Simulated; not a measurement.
InSb, alloy series

The reference is InSb in the zinc blende structure (space group F-43m, No. 216).

```
CELL_PARAMETERS angstrom
      0.00000     3.31730     3.31730
      3.31730     0.00000     3.31730
      3.31730     3.31730     0.00000
ATOMIC_POSITIONS crystal
  Sb 0.75000 0.75000 0.75000
  In 0.00000 0.00000 0.00000
```

The other end (x = 1) is InAs in the zinc blende structure (space group F-43m, No. 216): 29.60 Å³/atom, gap zero.

As replaces a fraction x of Sb; each row is one arrangement (x, atoms in the cell, starting space group or random), fully relaxed.

Method: PBE, no spin-orbit coupling.

```csv
As fraction x,volume per atom (Å³/atom)
0,36.505
"0.25 (P-4m2, 8 atoms)",34.711
"0.25 (Amm2, 8 atoms)",34.743
"0.25 (I-42m, 8 atoms)",34.661
"0.5 (P-4m2, 4 atoms)",?
"0.667 (I-4m2, 6 atoms)",31.818
"0.75 (Pmm2, 8 atoms)",31.229
"0.75 (P-4m2, 8 atoms)",31.241
"0.75 (Cm, 8 atoms)",31.250
1,29.599
```

Question: Fit V(x) = (1 − x) V(0) + x V(1) − b x(1 − x) with the ends held (b = 0 is Vegard's rule) to the rows shown and predict the withheld row.

Answer: Least squares on the printed values gives b = 0.41 Å³/atom, against 33.052 Å³/atom from the straight line alone (largest residual 0.042 Å³/atom); this predicts 32.949 Å³/atom, and the run gives 32.968 Å³/atom, 0.019 higher.

Each cell is one ordered arrangement of few atoms, which overstates ordering effects compared with a random alloy. With Sb present, leaving out spin-orbit coupling can change the band edges. Stability against distortions was not tested. All final runs are without spin polarisation. Gaps under 0.05 eV, about the width of the smearing, are given as zero. A zero or small gap of In4Sb3As, InSb, InAs and In2SbAs can be the functional's error rather than a property of the material.
